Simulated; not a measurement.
**Bi2Te3 under a change: Te → Se**

Take Bi$_{2}$Te$_{3}$ in the Bi2Te3 type structure (space group R-3m, No. 166; a = 4.3956 Å, c = 31.3889 Å (hexagonal axes)) as the base.

The change: Se takes the place of Te on all its sites; the structure is relaxed again.

Computed with Kohn–Sham DFT with the r2SCAN+rVV10 functional, run with PAW and 500 eV plane waves, no spin-orbit coupling, earlier PAW set. Γ-centred 9×9×9 mesh, Fermi–Dirac width 0.05 eV.

| quantity | base | changed | shift |
|---|---|---|---|
| volume per atom | 35.01 Å³ | 29.03 Å³ | -5.98 Å³ |
| density | 7.60 g/cm³ | 7.49 g/cm³ | -0.104 g/cm³ |
| lattice parameter a | 4.396 Å | 4.145 Å | -0.251 Å |
| c/a ratio | 7.141 | 7.062 | -0.079 |
| space group | R-3m (No. 166) | R-3m (No. 166) | – |
| shortest interatomic distance | 3.062 Å | 2.853 Å | -0.209 Å |
| band gap | 0.68 eV | 0.60 eV | -0.08 eV |
| gap character | direct at Γ | direct at Γ | – |
| width of the top valence band | 1.29 eV | 1.22 eV | -0.07 eV |
| electron mass | 0.43 mₑ along c, 0.089 mₑ across (at Γ) | 0.46 mₑ along c, 0.11 mₑ across (at Γ) | – |
| hole mass | 0.44 mₑ along c, 0.12 mₑ across (at Γ) | 0.39 mₑ along c, 0.24 mₑ across (at Γ) | – |
| valence-band top at Γ (three highest levels, from the VBM) | 0.00, -0.85, -0.85 eV | 0.00, -1.23, -1.23 eV | – |

Cost of the whole job for the changed cell (relaxation, final SCF and bands): about 23 core-minutes (a rough figure).

Spin-orbit coupling, left out here, inverts the band edges at Γ in both compounds (they are topological insulators), so the gaps, the direction of their shift and the masses above don't carry over to the real materials. Effective masses come from finite differences of ±0.01 Å⁻¹. Stability against distortions was not tested.
